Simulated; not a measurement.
Structures of equal composition on the (000-1) surface of 4H silicon carbide (C plane on top): (√3x√3)R30° Pb adatom at H3; (√3x√3)R30° Pb adatom at T4. The slabs share one bottom face, and each structure is named by its start. These are constructed structures in small cells; real faces may alloy, dewet or reconstruct in larger ones, and not all known structures of the face are among them. Slabs of about 11 Å with all that they carry, Fermi-Dirac smearing of 0.025 eV. Bottom of the slabs: H caps. Relaxed from the named starts with such symmetry as they have, on meshes of like density; energies extrapolated to zero smearing; no spin-orbit coupling, no U. Spin-polarised runs, if any, are marked in brackets, and their order is one that fits the cell; the others ran without spin. Where a second, spin-polarised start was run, the lower counts.

Host crystal: 4H silicon carbide, with a band gap (PBE, scalar-relativistic without spin-orbit coupling).

The numbers are results of r2SCAN, at the PBE geometry (plane waves to 500 eV, PAW), not measurements.

**Question.** Order them by energy per 1x1 cell (lowest first) at the level r2SCAN, at the PBE geometry.

**Answer.** (√3x√3)R30° Pb adatom at H3 (0.000 eV [spin, 1.0 μB a cell], a narrow gap of 0.15 eV by band count), (√3x√3)R30° Pb adatom at T4 (0.048 eV [spin, 1.0 μB a cell], no gap over 0.04 eV on the mesh)
